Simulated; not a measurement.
WSe2: response to strain

The parent structure is WSe₂ (space group P6_3/mmc, No. 194; a = 3.230 Å, c = 12.411 Å; layered, stacked along the Cartesian z axis). Axes: x lies along a and z along c of the hexagonal cell.

Strains are applied to the cell and any free atomic positions relax.

Level of theory: PBEsol-D3(BJ), no spin-orbit coupling.

Notes on the quantities. pressure: mean of the normal stresses, compression positive.

| case | band gap | pressure | hole mass | smallest direct gap |
|---|---|---|---|---|
| base | 0.67 eV | 0.0 kbar | 1.5 mₑ along c, 0.60 mₑ across (at Γ) | 1.65 eV |
| uniaxial strain ε_xx = −3.00 % | 0.65 eV | 32.2 kbar | 0.85 mₑ along x, 0.56 mₑ along y, 1.4 mₑ along z (at Γ) | 1.48 eV |
| uniaxial strain ε_xx = −2.40 % | 0.65 eV | 25.2 kbar | 0.79 mₑ along x, 0.57 mₑ along y, 1.4 mₑ along z (at Γ) | 1.51 eV |
| uniaxial strain ε_xx = −1.80 % | 0.65 eV | 18.5 kbar | 0.73 mₑ along x, 0.58 mₑ along y, 1.4 mₑ along z (at Γ) | 1.55 eV |
| uniaxial strain ε_xx = −1.20 % | 0.66 eV | 12.0 kbar | 0.68 mₑ along x, 0.58 mₑ along y, 1.5 mₑ along z (at Γ) | 1.58 eV |
| uniaxial strain ε_xx = −0.60 % | 0.67 eV | 5.9 kbar | 0.64 mₑ along x, 0.59 mₑ along y, 1.5 mₑ along z (at Γ) | 1.62 eV |

Spin-orbit coupling, missing from the scalar runs, can matter with W. Masses are band curvatures over ±0.01 Å⁻¹ around the edge. No phonon test of stability was made.
